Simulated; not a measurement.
## MoS2, element substitutions

Take MoS2 in the 3R-MoS2 type structure (space group R3m, No. 160; a = 3.175 Å, c = 18.585 Å (hexagonal axes); layered, stacked along the Cartesian z axis) as the base.

Each row replaces one element on all its sites; cell and atoms are relaxed.

All numbers come from r2SCAN+rVV10/PAW, no spin-orbit coupling.

```csv
case,volume per atom,c/a ratio
base,18.03 Å³,5.853
Mo → Ni,[?],[?]
Mo → Ru,17.46 Å³,5.052
S → Ru,14.10 Å³,7.210
```

Question: Some entries are withheld; estimate them.

Answer: 
- Mo → Ni, volume per atom: 16.90 Å³
- Mo → Ni, c/a ratio: 4.262

Whether these cells are dynamically stable was not tested. As relaxed here, NiS2, RuS2 and MoRu2 are hypothetical phases, not in the database extracts checked. Seeded moments were not kept for Mo → Ni. All final runs are without spin polarisation. NiS2 and MoRu2 changed shape or symmetry markedly on relaxing and may have left the parent's structure type. RuS2 has a high density of states at the Fermi level and may be magnetic at this level.
